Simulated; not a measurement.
# Sensitivity of a calculation on Hf₃N₄ (I-43d, 14 atoms in the cell) to its settings

```
CELL_PARAMETERS angstrom
     -3.29275     3.29275     3.29275
      3.29275    -3.29275     3.29275
      3.29275     3.29275    -3.29275
ATOMIC_POSITIONS crystal
  Hf 0.87500 0.25000 0.12500
  Hf 0.75000 0.37500 0.62500
  Hf 0.62500 0.75000 0.37500
  Hf 0.25000 0.12500 0.87500
  Hf 0.12500 0.87500 0.25000
  Hf 0.37500 0.62500 0.75000
  N  0.50000 0.00000 0.63366
  N  0.00000 0.13366 0.50000
  N  0.86634 0.86634 0.86634
  N  0.13366 0.50000 0.00000
  N  0.00000 0.63366 0.50000
  N  0.50000 0.00000 0.13366
  N  0.63366 0.50000 0.00000
  N  0.36634 0.36634 0.36634
```

Base run A: PBE0, PAW files made with PBE, self-consistent single point.

Its settings: basis.ecutwfc = 420 eV; kpoints.mp_grid.grid = 3 3 3; hamiltonian.xc = pbe0; hamiltonian.pseudopotentials = {kind: paw} (the program's default PAW files); scf.occupations.method = fixed.

The starting cell comes from a database of computed structures (which also holds hypothetical and non-ambient phases and stackings), without a prior relaxation at this level. Its lattice was rescaled by a random factor within 2.5 % of one. Spin-orbit coupling is off. In the base run, with a pressure of about 16 GPa the cell is away from its equilibrium volume at this level. The program's pressure includes its estimate of the finite-basis (Pulay) stress.

ΔF is the free energy per atom less that of run A. A dash stands where there is no value to compare (another energy zero or no entropy term, no result, no spin, no clean gap, or a mesh too coarse for one). Total energies depend on the potentials, the functional and any Hubbard or dispersion term, so they are compared only between runs that share all of them.

Run A gave: pressure (GPa) 15.91; largest force (eV/Å) 0.289; gap on the mesh (eV) 2.620.

Runs:
- B: hamiltonian.xc: pbe0 → pbe [PBE]
- C: hamiltonian.xc: pbe0 → hse06 [HSE06]
- D: scf.convergence.dr2_threshold: default (1e-07 eV) → 1e-08 eV
- E: scf.mixing.algorithm: default (the program chose MSR1) → anderson; scf.mixing.ndim: default → 2
- F: scf.mixing.algorithm: default (the program chose MSR1) → broyden; scf.mixing.beta: default → 0.3
- G: scf.eigensolver.kind: default (the program chose davidson) → davidson

**Question.** What does run C change against A?

**Answer.** The pressure goes from 15.91 to 15.65 GPa, the largest force moves little (0.289 to 0.290 eV/Å) and the gap on the mesh goes from 2.620 to 1.915 eV.

**Question.** What does run B change against A?

**Answer.** The pressure goes from 15.91 to 20.69 GPa, the largest force goes from 0.289 to 0.415 eV/Å and the gap on the mesh goes from 2.620 to 0.970 eV.

```json
[
 {"run": "A", "ΔF (meV/atom)": "0.00", "pressure (GPa)": "15.91", "largest force (eV/Å)": "0.289", "gap on the mesh (eV)": "2.620"},
 {"run": "B", "ΔF (meV/atom)": "–", "pressure (GPa)": "20.69", "largest force (eV/Å)": "0.415", "gap on the mesh (eV)": "0.970"},
 {"run": "C", "ΔF (meV/atom)": "–", "pressure (GPa)": "15.65", "largest force (eV/Å)": "0.290", "gap on the mesh (eV)": "1.915"},
 {"run": "D", "ΔF (meV/atom)": "0.00", "pressure (GPa)": "15.91", "largest force (eV/Å)": "0.289", "gap on the mesh (eV)": "2.620"},
 {"run": "E", "ΔF (meV/atom)": "0.00", "pressure (GPa)": "15.91", "largest force (eV/Å)": "0.289", "gap on the mesh (eV)": "2.620"},
 {"run": "F", "ΔF (meV/atom)": "0.00", "pressure (GPa)": "15.91", "largest force (eV/Å)": "0.289", "gap on the mesh (eV)": "2.620"},
 {"run": "G", "ΔF (meV/atom)": "0.00", "pressure (GPa)": "15.91", "largest force (eV/Å)": "0.289", "gap on the mesh (eV)": "2.620"}
]
```

Keys are those of the program.
